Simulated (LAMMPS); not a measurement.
Consider a symmetric tilt boundary about [1-10] in C (diamond structure), boundary plane (221) of one grain on (-2-21) of the other (0 K).

Model: classical force field (static), pair style meam, file SiC.meam, run in LAMMPS.

| Item | Result |
|---|---|
| boundary energy (lowest found) | 3.60 J/m² |
| excess volume | 0.16 Å |
| Σ | 9 |
| rotation about the axis | 141.1 ° |
| disorientation (full cubic symmetry) | 38.94 ° |
| largest excess energy of an atom | 0.59 eV |
| lattice constant at 0 K | 3.567 Å |
| cost | around 16 core-minutes (rough) |

Potential: file SiC.meam of the LAMMPS distribution.

Caution: the potential MEAM SiC.meam is made for SiC, not for the elements.
